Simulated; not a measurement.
The structure below was relaxed with r2SCAN/PAW, without spin-orbit coupling.

```
CELL_PARAMETERS angstrom
      0.00000     2.86377     2.86377
      2.86377     0.00000     2.86377
      2.86377     2.86377     0.00000
ATOMIC_POSITIONS crystal
  Pb 0.00000 0.00000 0.00000
  Ta 0.50000 0.50000 0.50000
```

Task: Find the space group and the Wyckoff positions.

Result: Space group Fm-3m (No. 225); a = b = c = 5.7275 Å, α = β = γ = 90.00°

| atom | site | symmetry | x | y | z |
|---|---|---|---|---|---|
| Pb | 4a | m-3m | 0.0000 | 0.0000 | 0.0000 |
| Ta | 4b | m-3m | 0.5000 | 0.5000 | 0.5000 |

A substituted structure can be a hypothetical phase: it was relaxed in the symmetry of its start and not tested for stability. Run without spin polarisation: TaPb.
